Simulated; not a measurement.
Results of PBE-D3(BJ) (PAW) for spinel CdAl₂O₄.

Settings: plane-wave cutoff 520 eV, 8×8×8 k mesh, Fermi–Dirac smearing 0.01 eV, scalar-relativistic PAW data made under PBE.

Computed at the level's own relaxed cell.

Q: What does this level give for the band gap, pressure derivative B′ of the bulk modulus, lattice constant a and bulk modulus B0?

A: 
band gap: 2.80 eV
pressure derivative B′ of the bulk modulus: 4.3
lattice constant a: 8.410 Å
bulk modulus B0: 181 GPa

Spin–orbit coupling is not included.

Static lattice: no zero-point or thermal effects.

Cost on a shared machine: very roughly 4 core-minutes.
